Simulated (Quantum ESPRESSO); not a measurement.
Output of a Quantum ESPRESSO run (abridged):

```
     G-vector sticks info
     --------------------
     sticks:   dense  smooth     PW     G-vecs:    dense   smooth      PW
     Sum         969     435    137                19141     5721    1055

     bravais-lattice index     =            3
     lattice parameter (alat)  =       5.9012  a.u.
     unit-cell volume          =     102.7507 (a.u.)^3
     number of atoms/cell      =            1
     number of atomic types    =            1
     number of electrons       =        14.00
     number of Kohn-Sham states=           11
     kinetic-energy cutoff     =      55.0000  Ry
     charge density cutoff     =     495.0000  Ry
     scf convergence threshold =      1.0E-10
     mixing beta               =       0.7000
     number of iterations used =            8  plain     mixing
     Exchange-correlation= PBESOL
                           (   1   4  10   8   0   0   0)

     crystal axes: (cart. coord. in units of alat)
               a(1) = (   0.500000   0.500000   0.500000 )
               a(2) = (  -0.500000   0.500000   0.500000 )
               a(3) = (  -0.500000  -0.500000   0.500000 )

     reciprocal axes: (cart. coord. in units 2 pi/alat)
               b(1) = (  1.000000  0.000000  1.000000 )
               b(2) = ( -1.000000  1.000000  0.000000 )
               b(3) = (  0.000000 -1.000000  1.000000 )

     ./W.pbe-spn-rrkjus_psl.1.0.0.UPF
     Pseudo is Ultrasoft + core correction, Zval = 14.0
     Using radial grid of 1273 points,  6 beta functions with:
     Q(r) pseudized with 0 coefficients

     atomic species   valence    mass     pseudopotential
     W                14.00   183.84000     W ( 1.00)

     48 Sym. Ops., with inversion, found

   Cartesian axes

     site n.     atom                  positions (alat units)
         1        W      tau(   1) = (   0.0000000   0.0000000   0.0000000  )

     number of k points=   120  Marzari-Vanderbilt smearing, width (Ry)=  0.0100

     Number of k-points >= 100: set verbosity='high' to print them.

     Dense  grid:    19141 G-vectors     FFT dimensions: (  40,  40,  40)

     Smooth grid:     5721 G-vectors     FFT dimensions: (  25,  25,  25)

     Initial potential from superposition of free atoms

     starting charge      13.9995, renormalised to      14.0000

     Self-consistent Calculation

     iteration #  1     ecut=    55.00 Ry     beta= 0.70
     Davidson diagonalization with overlap
     ethr =  1.00E-02,  avg # of iterations =  3.1

     Threshold (ethr) on eigenvalues was too large:
     Diagonalizing with lowered threshold

     Davidson diagonalization with overlap
     ethr =  2.75E-04,  avg # of iterations =  1.7

     total energy              =    -157.62468310 Ry
     estimated scf accuracy    <       0.04081004 Ry

     iteration #  2     ecut=    55.00 Ry     beta= 0.70
     Davidson diagonalization with overlap
     ethr =  2.92E-04,  avg # of iterations =  2.0

     total energy              =    -157.63280460 Ry
     estimated scf accuracy    <       0.00129413 Ry

     iteration #  3     ecut=    55.00 Ry     beta= 0.70
     Davidson diagonalization with overlap
     ethr =  9.24E-06,  avg # of iterations =  3.0

     total energy              =    -157.63297447 Ry
     estimated scf accuracy    <       0.00007425 Ry

   [... 2 blocks of this kind left out ...]

     iteration #  6     ecut=    55.00 Ry     beta= 0.70
     Davidson diagonalization with overlap
     ethr =  1.63E-10,  avg # of iterations =  2.4

     total energy              =    -157.63297785 Ry
     estimated scf accuracy    <          2.3E-10 Ry

     iteration #  7     ecut=    55.00 Ry     beta= 0.70
     Davidson diagonalization with overlap
     ethr =  1.67E-12,  avg # of iterations =  2.8

     End of self-consistent calculation

     Number of k-points >= 100: set verbosity='high' to print the bands.

     the Fermi energy is    23.5024 ev

!    total energy              =    -157.63297785 Ry
     estimated scf accuracy    <          7.6E-11 Ry
     smearing contrib. (-TS)   =       0.00002692 Ry
     internal energy E=F+TS    =    -157.63300477 Ry

     The total energy is F=E-TS. E is the sum of the following terms:
     one-electron contribution =     -11.96948582 Ry
     hartree contribution      =      15.02725387 Ry
     xc contribution           =     -39.81822467 Ry
     ewald contribution        =    -120.87254815 Ry

     convergence has been achieved in   7 iterations

     Forces acting on atoms (cartesian axes, Ry/au):

     atom    1 type  1   force =     0.00000000    0.00000000    0.00000000

     Total force =     0.000000     Total SCF correction =     0.000000

          total   stress  (Ry/bohr**3)                   (kbar)     P=       87.52
   0.00059492  -0.00000000   0.00000000           87.52       -0.00        0.00
  -0.00000000   0.00059492  -0.00000000           -0.00       87.52       -0.00
   0.00000000  -0.00000000   0.00059492            0.00       -0.00       87.52

   JOB DONE.
```

Task: Reconstruct the input of this run.

Result: Other spellings and defaults could give the same log, and not every line can be read from it. The input that was run (DFT, PBEsol, plane waves, PSlibrary ultrasoft (PBE) pseudopotentials):

```fortran
&control
  calculation = 'scf'
  prefix = 'W'
  outdir = './out'
  pseudo_dir = './'
  tprnfor = .true.
  tstress = .true.
/
&system
  ibrav = 3
  celldm(1) = 5.9011724913
  nat = 1
  ntyp = 1
  ecutwfc = 55
  ecutrho = 495
  occupations = 'smearing'
  smearing = 'cold'
  degauss = 0.0099958
  input_dft = 'pbesol'
/
&electrons
  conv_thr = 1.0d-10
  mixing_beta = 0.7
/
ATOMIC_SPECIES
W    183.8400  W.pbe-spn-rrkjus_psl.1.0.0.UPF
ATOMIC_POSITIONS alat
W     0.0000000000    0.0000000000    0.0000000000
K_POINTS automatic
15 15 15  0 0 0
```

The starting cell comes from a database of computed structures (which also holds hypothetical and non-ambient phases and stackings), without a prior relaxation at this level. Its lattice was rescaled by a random factor within 2.5 % of one. Spin polarisation is off. With a pressure of about 9 GPa the cell is away from its equilibrium volume at this level.
